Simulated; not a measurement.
Element substitutions in RuSi

Start from RuSi in the CsCl type structure (space group Pm-3m, No. 221; a cell from a computed database, its experimental status unchecked).

```cif
data_RuSi
_chemical_formula_sum 'Si1 Ru1'
_space_group_name_H-M_alt 'Pm-3m'
_space_group_IT_number 221
_space_group_name_Hall '-P 4 2 3'
_cell_length_a 2.91023
_cell_length_b 2.91023
_cell_length_c 2.91023
_cell_angle_alpha 90.000
_cell_angle_beta 90.000
_cell_angle_gamma 90.000
loop_
_atom_site_label
_atom_site_type_symbol
_atom_site_symmetry_multiplicity
_atom_site_Wyckoff_symbol
_atom_site_fract_x
_atom_site_fract_y
_atom_site_fract_z
_atom_site_occupancy
Si1 Si 1 b 0.50000 0.50000 0.50000 1
Ru1 Ru 1 a 0.00000 0.00000 0.00000 1
```

Each row replaces one element on all its sites; cell and atoms are relaxed.

Levels (PAW, earlier PAW set): PBEsol (420 eV, no SOC); PBEsol+SOC (420 eV, noncollinear with spin-orbit coupling).

Pressures by level, all at the geometries relaxed with PBEsol:

```
case      PBEsol  PBEsol+SOC
-------  -------  ----------
base     0.0 GPa     0.0 GPa
Si → Al  0.0 GPa     0.0 GPa
Ru → Ga  0.0 GPa     0.0 GPa
```

Single points use the geometry relaxed with PBEsol. Differences between runs with and without spin-orbit coupling are approximate. No phonon test of stability was made. As relaxed here, GaSi is a hypothetical phase, not in the database extracts checked. The runs without spin-orbit coupling are not spin-polarised. An odd electron count without spin: AlRu and GaSi. AlRu has a high density of states at the Fermi level and may be magnetic at this level.
